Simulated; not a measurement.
Take ZrO2 (space group P4_2/nmc, No. 137; a = 3.601 Å, c = 5.228 Å) as the base.

The other end (x = 1) is HfO₂ (space group P4_2/nmc, No. 137): 11.09 Å³/atom, gap 5.26 eV; this end may not be an ambient phase.

Method: r2SCAN, PAW, cutoff 500 eV, scalar-relativistic without spin-orbit coupling.

For the base:

```
Quantity   Result
--------  -------
Band gap  4.60 eV
```

Now apply this change: Hf replaces 50.0 % of the Zr, ordered in a cell of 12 atoms (starting symmetry P2_1/m) and fully relaxed.

Starting cell:

```
CELL_PARAMETERS angstrom
     -3.59025     0.00000     0.00000
      0.00000     0.00000    -5.21197
      0.00000    -7.18051     0.00000
ATOMIC_POSITIONS crystal
  Hf 0.00000 0.00000 0.00000
  Zr 0.00000 0.00000 0.50000
  Hf 0.50000 0.50000 0.75000
  Zr 0.50000 0.50000 0.25000
  O  0.00000 0.80321 0.75000
  O  0.00000 0.80321 0.25000
  O  0.00000 0.30321 0.75000
  O  0.00000 0.30321 0.25000
  O  0.50000 0.69679 0.00000
  O  0.50000 0.69679 0.50000
  O  0.50000 0.19679 0.00000
  O  0.50000 0.19679 0.50000
```

Task: How does this affect the gap character?

Result: The gap character (in this cell's own zone, which can be folded) amounts to indirect, Y₂ → Γ.

Task: Predict the new band gap.

Result: The band gap grows by 0.25 eV (4.60 eV → 4.85 eV).

Task: What happens to the deviation of the volume from the linear?

Result: The deviation of the volume from the linear (Vegard-type) interpolation comes out as 0.0 %.

Each cell is one ordered arrangement of few atoms, which overstates ordering effects compared with a random alloy. With Hf present, leaving out spin-orbit coupling can change the band edges. No phonon test of stability was made. This is not the structure that ZrO2 has at room temperature and ambient pressure. This is not the structure that HfO2 has at room temperature and ambient pressure. k-point labels follow each cell's own Brillouin zone.
